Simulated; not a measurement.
Consider HgS in the zinc blende structure (space group F-43m, No. 216; a = 5.876 Å).

It is then changed as follows: cell and atoms relaxed at a pressure of 30 GPa.

Levels (PAW): PBEsol (420 eV, scalar-relativistic without spin-orbit coupling); r2SCAN (500 eV, spin-orbit coupling left out).

The geometry is relaxed with PBEsol.

PBEsol band gap: zero
PBEsol pressure: 30.0 GPa

### Question
Predict the band gap and pressure from r2SCAN.

### Answer
The band gap changes from zero to 0.11 eV; the pressure increases by 3.8 GPa, from 30.0 GPa to 33.8 GPa.

Single points use the geometry relaxed with PBEsol. Their cutoffs differ, which shifts pressures a little. A case with no gap was solved on a k-mesh chosen for an insulator, which is coarse for it. Spin-orbit coupling, missing from the scalar runs, can matter with Hg. Load acts through the strain it causes; cell and atoms are relaxed under it. Stability against distortions was not tested. Tetrahedral semiconductors of this kind turn to denser phases somewhere between about 1 and 50 GPa; those were not computed, so compressed cells here can lie past the real transition. All final runs are without spin polarisation. A zero or small gap of HgS can be the functional's error rather than a property of the material.
